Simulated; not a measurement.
Results of PBE (hard PAW) for rutile FeF2.

Settings: plane-wave cutoff 1050 eV, 8×8×12 k mesh (along the axes of the cell as run), Fermi–Dirac smearing 0.05 eV, ferromagnetic start, spin-polarised with parallel moments.

Cell (relaxed at this level):

```xyz
6
Lattice="4.7394 0.0000 0.0000 0.0000 4.7394 0.0000 0.0000 0.0000 3.3674" Properties=species:S:1:pos:R:3 pbc="T T T"
Fe     0.0000     0.0000     0.0000
Fe     2.3697     2.3697     1.6837
F      1.4209     1.4209     0.0000
F      3.3185     3.3185     0.0000
F      0.9488     3.7906     1.6837
F      3.7906     0.9488     1.6837
```

Task: Predict the band gap.

Result: 
- band gap: 0.27 eV (on the SCF k mesh)

Measured, for comparison: band gap 3.4 eV (temperature not stated, not corrected to a static lattice; as tabulated in Kim et al. (2020), doi:10.1038/s41597-020-00723-8). Computed (rounded) less measured: band gap -3.13 eV.

Note: the magnetic order was assumed, not searched for or taken from measurement; the relaxation could not lower the start's symmetry, so the cell can be a saddle point above a distorted one.

The result took very roughly 16 core-minutes.

The program is an electronic-structure code.
